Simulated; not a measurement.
Take Cs in the bcc (W type) structure (space group Im-3m, No. 229; a = 6.0106 Å) as the base.

It is then changed as follows: Na replaces 75.0 % of the Cs, ordered in a cell of 4 atoms (starting symmetry R-3m) and fully relaxed.

The other end (x = 1) is Na in the bcc (W type) structure (space group Im-3m, No. 229): 36.24 Å³/atom, gap zero.

Levels (PAW): PBEsol (420 eV, without spin-orbit coupling); r2SCAN (500 eV, no SOC).

The geometry is relaxed with PBEsol.

| Property | Result |
|---|---|
| PBEsol pressure | 0.0 GPa |

With r2SCAN at the same geometry, the pressure goes from zero to 0.3 GPa.

Single points use the geometry relaxed with PBEsol. Their cutoffs differ, which shifts pressures a little. These are small ordered cells, not random alloys; other orderings at the same x differ. Stability against distortions was not tested. The final runs are not spin-polarised.
